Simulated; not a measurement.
## Pressure series in Ca(OH)2

The reference is Ca(OH)2 (space group P-3m1, No. 164; a = 3.623 Å, c = 5.001 Å; layered).

Cell and atoms are relaxed at each pressure.

Levels (PAW): PBE (420 eV, no spin-orbit coupling); PBEsol (420 eV, no spin-orbit coupling).

The base cell above is that of PBE; each level relaxes its own structures.

| case | band gap, PBE | band gap, PBEsol |
|---|---|---|
| pressure 1.8 GPa | 4.31 eV | 4.36 eV |
| pressure 4.2 GPa | 4.51 eV | 4.54 eV |
| pressure 9 GPa | 4.82 eV | 4.83 eV |
| pressure 18 GPa | 5.26 eV | 5.25 eV |
| pressure 30 GPa | 5.18 eV | 4.92 eV |
| pressure 45 GPa | 4.84 eV | 4.57 eV |
| pressure 60 GPa | 4.53 eV | 4.28 eV |

The two levels differ by at most about 0.27 eV. They disagree on the order of pressure 45 GPa and pressure 9 GPa and of 2 more pairs.

Load acts through the strain it causes; cell and atoms are relaxed under it. Stability against distortions was not tested. Competing high-pressure phases were not computed. No dispersion term is included, though the crystal is made of layers, chains or molecules, so its spacings can come out too wide.
